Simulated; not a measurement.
Computed with PBE (plane waves to 420 eV, PAW).

Planar average of the electrostatic potential across the slab, in eV from the Fermi level, for the (110) surface of bcc Mo, one row in 3 of the top plane missing (bottom of the slab: a bare face, its two planes held):

(z (Å), V (eV)): (3.72, 4.66); (4.01, 4.66); (4.30, 4.66); (4.58, 4.65); (4.87, 4.64); (5.16, 4.61); (5.44, 4.56); (5.73, 4.46); (6.02, 4.27); (6.30, 3.88); (6.59, 3.13); (6.88, 1.69); (7.16, -1.20); (7.45, -7.58); (7.73, -16.28); (8.02, -22.34); (8.31, -22.28); (8.59, -16.18); (8.88, -7.65); (9.17, -2.44); (9.45, -3.12); (9.74, -9.56); (10.03, -18.18); (10.31, -23.29); (10.60, -21.90); (10.89, -14.82); (11.17, -6.41); (11.46, -2.28); (11.74, -4.07); (12.03, -11.32); (12.32, -19.57); (12.60, -23.47); (12.89, -20.75); (13.18, -12.96); (13.46, -5.03); (13.75, -2.10); (14.04, -5.10); (14.32, -13.07); (14.61, -20.80); (14.90, -23.43); (15.18, -19.45); (15.47, -11.17); (15.76, -3.94); (16.04, -2.15); (16.33, -6.17); (16.61, -14.51); (16.90, -21.62); (17.19, -23.14); (17.47, -18.22); (17.76, -9.81); (18.05, -3.57); (18.33, -3.38); (18.62, -7.77); (18.91, -12.48); (19.19, -14.05); (19.48, -11.39); (19.77, -5.97); (20.05, -0.99); (20.34, 1.52); (20.62, 2.70); (20.91, 3.33); (21.20, 3.66); (21.48, 3.84); (21.77, 3.93); (22.06, 3.98); (22.34, 4.01); (22.63, 4.02); (22.92, 4.03); (23.20, 4.03); (23.49, 4.03)

Model: 17-atom slab, 11.2 Å thick at the start with caps and adatoms (thin: gaps and levels are the slab's own), 14x5x1 mesh, Fermi-Dirac 0.1 eV, dipole correction, 6 atoms held, the rest relaxed; symmetry of the start imposed; no spin, no spin-orbit, no U. It is one candidate, not shown to be the stable structure of the face.

Q: The surface cell has an area of 21.19 Å². What dipole along the normal does the step between the two vacuum levels imply?

A: the top vacuum level lies 0.63 eV below the bottom one; p = −ε₀ A ΔV (ε₀ = 0.005526 e/(V·Å)) gives 0.07 e·Å a cell.
